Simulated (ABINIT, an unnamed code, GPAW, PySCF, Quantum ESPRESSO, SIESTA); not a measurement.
## Code comparison for Se (P3_121, 3 atoms in the cell)

Self-consistent single point.

```yaml
crystal:
  lattice:
    - [4.54716, 0.00000, 0.00000]
    - [-2.27358, 3.93796, 0.00000]
    - [0.00000, 0.00000, 5.02560]
  atoms:
    - { symbol: Se, position: [0.21789, 0.00000, 0.33333] }
    - { symbol: Se, position: [0.00000, 0.21789, 0.66667] }
    - { symbol: Se, position: [0.78211, 0.78211, 0.00000] }
```

Shared settings, as the unnamed code writes them: kpoints.mp_grid.grid = 2 2 1; scf.occupations.method = fixed. Potentials and cutoffs stand in the table.

```
code                                                                                                                                model  pressure (GPa)  largest force (eV/Å)  gap on the mesh (eV)       cutoff
----------------  -----------------------------------------------------------------------------------------------------------------------  --------------  --------------------  --------------------  -----------
ABINIT                                                                                                        PBE, PAW (JTH v2.0 PBE PAW)           -2.10                 1.607                     –       544 eV
GPAW                                                                                         PBE, GPAW PAW datasets PBE (gpaw-data 1.0.1)           -2.07                 1.613                     –       600 eV
unnamed                                                                                                                    PBE, PAW files           -2.07                 1.615                 2.305      default
PySCF                            PBE, Gaussian basis gth-dzvp-molopt-sr, GTH pseudopotentials gth-pbe, FFT density fitting with multigrid               –                     –                 2.260   grid 50 Ha
Quantum ESPRESSO                                                                           PBE, GBRV 1.5 ultrasoft (PBE) pseudopotentials           -2.12                 1.614                 2.309        40 Ry
SIESTA            GGA PBE, numerical atomic orbitals DZP, PseudoDojo PBE standard norm-conserving potentials (rewritten from UPF to PSML)            2.16                     –                 2.283  grid 400 Ry
```

A dash marks a value that a program does not give, or that is left out as unsure.

No gap is tabulated for ABINIT and GPAW: it is not read from that output, or partly filled or unconverged empty levels leave it unsure.

Gaps are read on the mesh. Another mesh or the band path gives a smaller gap, so these values are not converged in the mesh.

The spread over the programs that give each value: pressure within 4.28 GPa; gap on the mesh within 0.049 eV.

PySCF and SIESTA use small atom-centred bases, whose incompleteness enters pressures, forces and empty levels differently from a plane-wave cutoff. The unnamed code's pressure is given at a fixed set of plane waves, as the other plane-wave codes print theirs. In the pressure, SIESTA (by 4.25) lies more than 1 GPa from the median of the plane-wave programs.

On the base mesh (7 7 6) the same programs gave: the unnamed code pressure 0.04 GPa, largest force 0.001 eV/Å, gap on the mesh 1.245 eV; Quantum ESPRESSO pressure 0.02 GPa, gap on the mesh 1.240 eV; ABINIT pressure 0.04 GPa; GPAW pressure 0.07 GPa; PySCF gap on the mesh 1.232 eV; SIESTA pressure 4.53 GPa, gap on the mesh 1.118 eV.

The values differ from the base mesh's, so the mesh still matters here: the table compares the programs at equal settings, and its large forces come from the coarse mesh, not from a strained structure.

The starting cell comes from a database of computed structures (which also holds hypothetical and non-ambient phases and stackings), without a prior relaxation at this level. Its lattice was rescaled by a random factor within 2.5 % of one.

Left out of this page: CP2K (on another mesh).

Keys are those of the unnamed code.
